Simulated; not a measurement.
Electronic density of states of amorphous Ge₂₂O₄₀, density 3.60 g/cm³, on a 2×2×2 Γ-centred mesh with a Gaussian width of 0.1 eV; energies count from the Fermi level, whose place inside the gap is arbitrary. Cell and mesh are small, so fine structure isn't converged. These are PBE, scalar-relativistic without spin-orbit coupling (plane waves to 420 eV, PAW) values and carry that method's errors. Sampling: a 2×2×2 Γ-centred mesh; Fermi-Dirac width 0.02 eV; no spin polarisation. The usual formal charges leave 8 electrons over, so the level spacing at the Fermi energy parts defect or band states and needn't be the band gap. At PBE the levels at the filled edge of the gap are localised (band-tail or defect states).

The cell was made by melting and quenching with the CHGNet potential and then relaxed with DFT. O atoms were pushed apart under 1.9 Å during the dynamics, to hinder bonds among them. The hot cell started wider than the set density and was brought back towards it in steps. It is the lowest in DFT energy of 2 quenches. It is a model cell: composition and starting density were chosen by hand, and all elements were melted together. No dispersion term was used. A short ab initio anneal came between quench and relaxation. Its density started from a set value of 3.78 and ended at 3.60 g/cm³. The simulated quench (nominally 420 K/ps over its main leg) is rapid and tends to freeze in more defects than a deposited or slowly cooled glass has. Values belong to this one cell and scatter from quench to quench. Volume and shape were free in the relaxation.

(E - EF (eV), states/(eV atom)): (-12.00, 0.00); (-11.90, 0.00); (-11.80, 0.00); (-11.70, 0.00); (-11.60, 0.00); (-11.50, 0.01); (-11.40, 0.05); (-11.30, 0.11); (-11.20, 0.13); (-11.10, 0.13); (-11.00, 0.15); (-10.90, 0.12); (-10.80, 0.10); (-10.70, 0.19); (-10.60, 0.20); (-10.50, 0.12); (-10.40, 0.17); (-10.30, 0.22); (-10.20, 0.21); (-10.10, 0.19); (-10.00, 0.14); (-9.90, 0.15); (-9.80, 0.20); (-9.70, 0.20); (-9.60, 0.19); (-9.50, 0.17); (-9.40, 0.10); (-9.30, 0.09); (-9.20, 0.16); (-9.10, 0.19); (-9.00, 0.24); (-8.90, 0.20); (-8.80, 0.16); (-8.70, 0.18); (-8.60, 0.22); (-8.50, 0.22); (-8.40, 0.17); (-8.30, 0.17); (-8.20, 0.17); (-8.10, 0.15); (-8.00, 0.14); (-7.90, 0.10); (-7.80, 0.15); (-7.70, 0.21); (-7.60, 0.19); (-7.50, 0.14); (-7.40, 0.15); (-7.30, 0.24); (-7.20, 0.33); (-7.10, 0.41); (-7.00, 0.36); (-6.90, 0.35); (-6.80, 0.47); (-6.70, 0.56); (-6.60, 0.58); (-6.50, 0.48); (-6.40, 0.50); (-6.30, 0.62); (-6.20, 0.63); (-6.10, 0.51); (-6.00, 0.42); (-5.90, 0.37); (-5.80, 0.30); (-5.70, 0.29); (-5.60, 0.22); (-5.50, 0.22); (-5.40, 0.27); (-5.30, 0.33); (-5.20, 0.38); (-5.10, 0.46); (-5.00, 0.43); (-4.90, 0.37); (-4.80, 0.41); (-4.70, 0.47); (-4.60, 0.51); (-4.50, 0.57); (-4.40, 0.59); (-4.30, 0.72); (-4.20, 0.80); (-4.10, 0.71); (-4.00, 0.72); (-3.90, 0.78); (-3.80, 0.85); (-3.70, 1.03); (-3.60, 1.14); (-3.50, 1.16); (-3.40, 1.23); (-3.30, 1.30); (-3.20, 1.34); (-3.10, 1.35); (-3.00, 1.33); (-2.90, 1.27); (-2.80, 1.13); (-2.70, 0.82); (-2.60, 0.59); (-2.50, 0.39); (-2.40, 0.18); (-2.30, 0.26); (-2.20, 0.25); (-2.10, 0.19); (-2.00, 0.15); (-1.90, 0.03); (-1.80, 0.00); (-1.70, 0.00); (-1.60, 0.03); (-1.50, 0.14); (-1.40, 0.13); (-1.30, 0.05); (-1.20, 0.13); (-1.10, 0.17); (-1.00, 0.17); (-0.90, 0.13); (-0.80, 0.02); (-0.70, 0.00); (-0.60, 0.00); (-0.50, 0.00); (-0.40, 0.00); (-0.30, 0.00); (-0.20, 0.00); (-0.10, 0.00); (0.00, 0.00); (0.10, 0.00); (0.20, 0.00); (0.30, 0.00); (0.40, 0.00); (0.50, 0.00); (0.60, 0.00); (0.70, 0.00); (0.80, 0.01); (0.90, 0.02); (1.00, 0.02); (1.10, 0.03); (1.20, 0.05); (1.30, 0.07); (1.40, 0.13); (1.50, 0.14); (1.60, 0.10); (1.70, 0.08); (1.80, 0.09); (1.90, 0.08); (2.00, 0.10); (2.10, 0.16); (2.20, 0.18); (2.30, 0.18); (2.40, 0.17); (2.50, 0.18); (2.60, 0.22); (2.70, 0.19); (2.80, 0.18); (2.90, 0.22); (3.00, 0.21); (3.10, 0.20); (3.20, 0.21); (3.30, 0.24); (3.40, 0.24); (3.50, 0.19); (3.60, 0.20); (3.70, 0.21); (3.80, 0.24); (3.90, 0.28); (4.00, 0.29); (4.10, 0.32); (4.20, 0.31); (4.30, 0.27); (4.40, 0.26); (4.50, 0.27); (4.60, 0.27); (4.70, 0.23); (4.80, 0.23); (4.90, 0.29); (5.00, 0.30); (5.10, 0.28); (5.20, 0.29); (5.30, 0.31); (5.40, 0.33); (5.50, 0.35); (5.60, 0.38); (5.70, 0.41); (5.80, 0.46); (5.90, 0.47); (6.00, 0.51); (6.10, 0.57); (6.20, 0.55)

The level spacing at the Fermi energy on this mesh is 1.85 eV; the broadening fills part of it in the curve.
